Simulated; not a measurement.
Unnamed-code run on YbIr₂ (Fd-3m, 6 atoms in the cell): self-consistent single point

Method: PBEsol, PAW files made with PBE (plane waves; the unnamed code).

This input was run:

Unnamed-code input:
```yaml
# YbIr2
crystal:
  lattice:
    - [0.00000000, 3.76837500, 3.76837500]
    - [3.76837500, 0.00000000, 3.76837500]
    - [3.76837500, 3.76837500, 0.00000000]
  atoms:
    - { symbol: Yb, position: [0.00000000, 0.00000000, 0.00000000] }
    - { symbol: Yb, position: [0.25000000, 0.25000000, 0.25000000] }
    - { symbol: Ir, position: [0.12500000, 0.62500000, 0.62500000] }
    - { symbol: Ir, position: [0.62500000, 0.62500000, 0.12500000] }
    - { symbol: Ir, position: [0.62500000, 0.12500000, 0.62500000] }
    - { symbol: Ir, position: [0.62500000, 0.62500000, 0.62500000] }
basis:
  ecutwfc: 420.0
kpoints:
  mp_grid: { grid: [8, 8, 8] }
hamiltonian:
  xc: pbesol
  pseudopotentials: { paw: { folder: ./paw }, kind: paw }
scf:
  occupations: { method: gaussian, width: 0.05 }
output:
  forces: true
  eigenvalues: true
  stress: true
```

Log, with long lists cut:

```
WARN dft: RAYON_NUM_THREADS=1 ignored (pool sized by the plan → 1); use --threads N
Pseudopotentials: kind: paw
Pseudopotential: Yb, paw, valence charge 24
Pseudopotential: Ir, paw, valence charge 17
Crystal: 6 atoms, lattice volume = 107.027 Å³
Basis set: ecut = 420 eV, 2085 PW (Γ), exchange–correlation on 72×72×72 points (8 copies of the dense FFT grid, shifted against one another)
Bands: 70, of which v1, the nominal top of the filled ones, is band 58 counted from 1 (57 counted from 0)
Symmetry: 48 space group operations
Space group: Fd-3m (ITA 227), of the structure as read, at distance tolerance 4.7e-5 Å
k-points: 29 of 512
PAW frozen core: Yb, regenerated for the run's functional, and the local potential with it
PAW frozen core: Ir, regenerated for the run's functional, and the local potential with it
Initial density: superposition of atomic densities (chi_scale 0.1, normalization cell)
Initial wavefunctions: pseudopotential atomic-orbital guess
Eigensolver: davidson
Functional: x = pbesol(κ = 0.804, μ = 0.12345679012345678), c = pbesol(β = 0.046)
SCF iter   1: F=—  HF=-74561.585035 eV  |F-HF|=—  |Δ(HF+E_count)|=         —  Δρ=3.00e-1  dr2=9.64e1  ethr=3.10e-3  ⟨swp⟩=5.7  Hψ=8785  notcnv=0  defer=6
all-band conjugate gradients solve this SCF's bands
preconditioner: auto → Kerker (q_TF=auto, 2.765 Å⁻¹)
SCF iter   2: F=—  HF=-74559.835848 eV  |F-HF|=—  |Δ(HF+E_count)|=    1.75e0  Δρ=1.58e-1  dr2=2.85e1  ethr=3.10e-3  ⟨swp⟩=3.0  Hψ=2819  notcnv=0  defer=66
SCF iter   3: F=—  HF=-74559.005671 eV  |F-HF|=—  |Δ(HF+E_count)|=   8.30e-1  Δρ=3.75e-2  dr2=1.80e0  ethr=3.10e-3  ⟨swp⟩=3.4  Hψ=3315  notcnv=0  defer=66
SCF iter   4: F=—  HF=-74558.926038 eV  |F-HF|=—  |Δ(HF+E_count)|=   7.96e-2  Δρ=7.52e-3  dr2=6.99e-2  ethr=1.55e-3  ⟨swp⟩=2.2  Hψ=3591  notcnv=0  defer=73
SCF iter   5: F=—  HF=-74558.927411 eV  |F-HF|=—  |Δ(HF+E_count)|=   1.37e-3  Δρ=2.98e-3  dr2=1.14e-2  ethr=6.03e-5  ⟨swp⟩=2.5  Hψ=3743  notcnv=0  defer=102
SCF iter   6: F=—  HF=-74558.923998 eV  |F-HF|=—  |Δ(HF+E_count)|=   3.41e-3  Δρ=1.25e-3  dr2=1.63e-3  ethr=9.81e-6  ⟨swp⟩=2.1  Hψ=3673  notcnv=0  defer=102
SCF iter   7: F=—  HF=-74558.924244 eV  |F-HF|=—  |Δ(HF+E_count)|=   2.45e-4  Δρ=2.95e-4  dr2=1.41e-4  ethr=1.40e-6  ⟨swp⟩=2.1  Hψ=3560  notcnv=0  defer=102
SCF iter   8: F=—  HF=-74558.924226 eV  |F-HF|=—  |Δ(HF+E_count)|=   1.76e-5  Δρ=2.34e-4  dr2=4.30e-5  ethr=1.22e-7  ⟨swp⟩=2.8  Hψ=3869  notcnv=0  defer=102
SCF iter   9: F=—  HF=-74558.924220 eV  |F-HF|=—  |Δ(HF+E_count)|=   6.51e-6  Δρ=1.12e-4  dr2=1.06e-5  ethr=3.71e-8  ⟨swp⟩=1.9  Hψ=2045  notcnv=0  defer=102
SCF iter  10: F=—  HF=-74558.924218 eV  |F-HF|=—  |Δ(HF+E_count)|=   1.44e-6  Δρ=1.42e-5  dr2=1.62e-7  ethr=9.12e-9  ⟨swp⟩=1.6  Hψ=2256  notcnv=0  defer=102
SCF iter  11: F=-74558.924218 eV  HF=-74558.924218 eV  |F-HF|=2.35e-8  |Δ(HF+E_count)|=  5.09e-10  Δρ=5.03e-6  dr2=2.18e-8  ethr=8.62e-11  ⟨swp⟩=16.3  Hψ=14622  notcnv=0
SCF 1 converged in 11 iterations: F = -74558.924218 eV  dr2 = 2.18e-8
SCF converged after 11 iterations
Free energy (F): -74558.924218 eV
Harris-Foulkes:  -74558.924218 eV  (|F-HF|=2.35e-8)
Internal energy: -74558.906404 eV  (E = F + TS)
E sigma→0 (E₀):  -74558.915311 eV
Entropy (-TS):   -0.017815 eV (-2.969 meV/atom)
Fermi energy:    20.001440 eV
--- Per-component energies (eV) ---
  E_band       = -202.419515
  E_kinetic    = 2863.005880
  E_local      = -16059.484540  (includes V_loc(G=0)·N_el)
  E_nonlocal   = 2651.246402
  E_hartree    = 6650.061266
  E_xc         = -1242.247463
  E_vxc        = -1407.567841  (∫ρ·V_xc dr)
  E_paw        = -51303.422562  (= ΣΔE_a)
  E_vpaw       = -1549.763051  (= ΣTr[D̂ρ^β])
  E_aug_tail   = 0.001365  (compensation charges beyond the density's cutoff)
  E_ewald      = -18121.382580
  E_core_change = 3.315829  (= ΣΔE_core)
  E_smearing   = -0.017815  (= −TS)
  E_closure    = 0.000000  (closes the sum)
  Σ components = -74558.924218   (vs F -74558.924218, Δ=0.00e0)
--- Forces (eV/Å), atoms counted from 1 ---
  atom   1  Yb     0.00000000     0.00000000     0.00000000
   [... zero for the other atoms too ...]
  max |Σ_I F_I| component: 3.47e-18 eV/Å
--- Stress (GPa, compression-positive) ---
       -6.490806       0.000000      -0.000000
        0.000000      -6.490806       0.000000
        0.000000      -0.000000      -6.490806
  P = ⅓ Tr σ = -6.4908 GPa (-64.908 kbar)
  The stress holds the Pulay correction. Without it, at fixed plane waves, as pw.x and ABINIT print it: P = -6.5691 GPa
--- Band table (eV; the first three rows and the last of 29) ---
  k-point 0: bands = ["-71.9704", "-71.9132", "-71.9132", "-71.9132", "-31.0668", "-31.0075", "-29.4602", "-28.9405", "-28.9405", "-28.9405", "-28.7183", "-28.7183", "-28.5086", "-28.5086", "-28.5086", "-28.4423", "-28.4423", "-28.4423", "-3.4736", [...]
  k-point 1: bands = ["-71.9688", "-71.9148", "-71.9132", "-71.9132", "-31.0655", "-31.0092", "-29.4412", "-28.9403", "-28.9328", "-28.9328", "-28.7140", "-28.7140", "-28.5295", "-28.5124", "-28.5124", "-28.4512", "-28.4512", "-28.4422", "-3.4774", [...]
  k-point 2: bands = ["-71.9644", "-71.9192", "-71.9132", "-71.9132", "-31.0617", "-31.0137", "-29.3914", "-28.9396", "-28.9138", "-28.9138", "-28.6992", "-28.6992", "-28.5839", "-28.5298", "-28.5298", "-28.4692", "-28.4692", "-28.4422", "-3.4859", [...]
  k-point 28: bands = ["-71.9418", "-71.9418", "-71.9132", "-71.9132", "-31.0387", "-31.0387", "-29.1363", "-29.1363", "-28.8189", "-28.8189", "-28.6819", "-28.6819", "-28.6265", "-28.6265", "-28.5320", "-28.5320", "-28.5031", "-28.5031", "-3.5417", [...]
```

The run converged in 11 iterations.

The starting cell comes from a database of computed structures (which also holds hypothetical and non-ambient phases and stackings), without a prior relaxation at this level. Spin-orbit coupling is off. Spin polarisation is off. With a pressure of about -6 GPa the cell is away from its equilibrium volume at this level. The unnamed code's pressure includes its estimate of the finite-basis (Pulay) stress.
